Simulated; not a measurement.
## Ge: response to strain

The parent structure is Ge in the diamond structure (space group Fd-3m, No. 227).

```
Ge
1.0
    0.00000     2.88061     2.88061
    2.88061     0.00000     2.88061
    2.88061     2.88061     0.00000
Ge
2
Cartesian
  0.00000   0.00000   0.00000
  1.44030   1.44030   1.44030
```

Cartesian axes are those of the cell as printed.

Strains are applied to the cell and any free atomic positions relax.

Level of theory: PBE (plane waves to 420 eV, PAW, no spin-orbit coupling).

Question: Only one of these has a band gap. Which?
(A) isotropic strain −5.25 %
(B) uniaxial strain ε_xx = +1.08 %
(C) isotropic strain −0.37 %
(D) uniaxial strain ε_zz = +0.54 %

Answer: A, isotropic strain −5.25 %. Computed: isotropic strain −0.37 %: zero; isotropic strain −5.25 %: 0.40 eV; uniaxial strain ε_xx = +1.08 %: zero; uniaxial strain ε_zz = +0.54 %: zero

The mesh was chosen for an insulator and is coarse for the gapless case. No phonon test of stability was made. The zero or small gap of Ge can change with the level of theory.

The program is a first-principles code.
